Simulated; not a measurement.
LaFePO, pressure series

Base system: LaFePO (space group P4/nmm, No. 129; non-magnetic; a cell from a computed database, its experimental status unchecked).

```
CELL_PARAMETERS angstrom
      3.93167     0.00000     0.00000
      0.00000     3.93167     0.00000
      0.00000     0.00000     8.50838
ATOMIC_POSITIONS crystal
  La 0.50000 0.00000 0.15137
  La 0.00000 0.50000 0.84863
  Fe 0.00000 0.00000 0.50000
  Fe 0.50000 0.50000 0.50000
  P  0.50000 0.00000 0.62355
  P  0.00000 0.50000 0.37645
  O  0.00000 0.00000 0.00000
  O  0.50000 0.50000 0.00000
```

Cell and atoms are relaxed at each pressure.

Method: PBE (PAW; 420 eV plane waves; spin-orbit coupling left out).

Notes on the quantities. enthalpy: H = E + PV relative to the base's energy.

```tsv
change	density	enthalpy
base	6.10 g/cm³	–
pressure 0.3 GPa	6.12 g/cm³	+0.03 eV/atom
pressure 0.7 GPa	6.15 g/cm³	+0.07 eV/atom
pressure 1.5 GPa	6.19 g/cm³	+0.15 eV/atom
pressure 3 GPa	6.28 g/cm³	+0.30 eV/atom
```

Load acts through the strain it causes; cell and atoms are relaxed under it. Whether these cells are dynamically stable was not tested. Seeded moments were not kept for the base. No Hubbard U is applied and the magnetic state is the run's own (LaFePO not spin-polarised; LaFePO non-magnetic); small cells can't hold the antiferromagnetic order that many such compounds have, so gaps and moments can be off. All final runs are without spin polarisation.
